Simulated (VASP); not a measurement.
## BaHfO3: stress against strain

BaHfO3 (cubic perovskite, Pm-3m, 14.833 Å³/atom and stress up to 0.20 GPa in the relaxed cell, cube axes along x, y and z) under an equal strain ε along x and y, with z held. PBE in VASP (plane waves, PAW), 600 eV, 8×8×8 Γ-centred mesh, Gaussian smearing 0.05 eV; ions are relaxed, or left where forces stay under 0.02 eV/Å, within the symmetry of each cell. Stress is positive for a compressed cell.

Here s stands for strain and y for stress xx.

```csv
strain (%),stress xx (GPa)
-1.00,4.00
-0.50,1.84
0.00,-0.20
0.50,-2.10
1.00,-3.90
2.00,?
```

Fit y of the 5 rows that show it with a straight line. Means: s 0, y -0.072. About the means, the sum of products is -9.8700 and the sum of squares of s is 2.5000; the slope is their ratio. Least squares gives y = -0.072 - 3.9480·s. Residuals (row less fit): 0.124, -0.062, -0.128, -0.054, 0.120; standard error 0.133 (degrees of freedom: 3). The slope gives the elastic constants C11 + C12 = 395 ± 8 GPa (± standard error of the fit, which holds the terms cut off).

### Question
Estimate the missing y (s = 2.00); what did the run itself give?

### Answer
y = -0.072 - 3.9480 × 2.0 = -7.968 GPa. The calculation gives -7.16 GPa, 0.808 GPa above the prediction (7.2 % of the range of y in the table). The row lies outside the fitted rows, so this is an extrapolation. From the scatter of the fitted rows alone, a prediction at this place has a standard error of 0.222 GPa, so the miss is 3.6 times that.

A polynomial of degree 2 through the 8 other runs of the series gives -7.10 there, so most of the miss is curvature that the fit leaves out. The primitive cell can neither tilt nor turn polar against its symmetry, as such crystals can under strain. Rows are the converged runs of the series near zero and its far end, less any whose ions stayed unrelaxed beside relaxed ones; series whose fitted rows scatter by over a few per cent of the range, as at a crossing or softening among them, aren't shown in this form. Most that stay on the fit to the last digits aren't either.
